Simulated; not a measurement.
The reference is ZnS in the zinc blende structure (space group F-43m, No. 216; a = 5.4434 Å). Axes: x, y, z lie along the cube axes.

Computed with an electronic-structure code, PBE, PAW, cutoff 420 eV, no spin-orbit coupling.

Strains are applied to the cell and any free atomic positions relax; under biaxial strain the out-of-plane vector relaxes too.

One change was made to it. Results:

The valence-band top at Γ (three highest levels, from the VBM) goes from 0.00, 0.00, 0.00 eV to 0.00, -0.04, -0.04 eV; the valley order (the lowest conduction-band minima on the path, energy above the VBM, named in the base's zone) goes from Γ 2.02 eV; L along ⟨111⟩ 3.26 eV; X along ⟨100⟩ 3.45 eV to Γ 1.97 eV; L along [1-1-1] 3.23 eV; X along [001] 3.40 eV; X along [100] 3.45 eV; the pressure (mean of the normal stresses, compression positive) drops by 0.30 GPa to -0.29 GPa.

Problem. What was done to the base?
A. biaxial strain +1.50 %, plane normal [001], relaxed out of plane
B. biaxial strain +0.50 %, plane normal [001], relaxed out of plane
C. biaxial strain +2.00 %, plane normal [001], relaxed out of plane
D. biaxial strain −3.00 %, plane normal [001], relaxed out of plane

Solution. B, biaxial strain +0.50 %, plane normal [001], relaxed out of plane. For comparison, the valley order in the other runs: biaxial strain −3.00 %, plane normal [001], relaxed out of plane gives Γ 2.03 eV; L along [111] 3.17 eV; X along [010] 3.21 eV; biaxial strain +1.50 %, plane normal [001], relaxed out of plane gives Γ 1.89 eV; L along [1-1-1] 3.16 eV; X along [001] 3.31 eV; biaxial strain +2.00 %, plane normal [001], relaxed out of plane gives Γ 1.85 eV; L along [1-1-1] 3.12 eV; X along [001] 3.27 eV.

The levels and masses belong to the bands next to the band gap. Stability against distortions was not tested.
